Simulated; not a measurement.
**Effect of biaxial strain −1.43 %, plane normal [001], relaxed out of plane on Ir**

The reference is Ir in the fcc (Cu type) structure (space group Fm-3m, No. 225; a = 3.871 Å; relaxed with 0.1 eV smearing). Axes: x, y, z lie along the cube axes.

Modification: biaxial strain −1.43 %, plane normal [001], relaxed out of plane (Cartesian); in-plane vectors clamped, the third vector and the atoms free.

All numbers come from PBE/PAW, without spin-orbit coupling, earlier PAW set. k-mesh 29×29×29 (Γ-centred); smearing 0.1 eV (Fermi–Dirac).

The space group goes from Fm-3m (No. 225) to I4/mmm (No. 139) and the shortest interatomic distance decreases by 0.039 Å (2.737 Å → 2.698 Å). The energy rises by 12 meV/atom and the band gap stays zero. The out-of-plane strain is +1.14 % and the ratio −ε⊥/ε∥ comes out as 0.80. The mean in-plane stress (compression positive) comes out as +9.7 GPa.

Cost of the whole job for the changed cell (relaxation, final SCF and bands): very roughly 70 core-seconds.

Stability against distortions was not tested. All final runs are without spin polarisation.
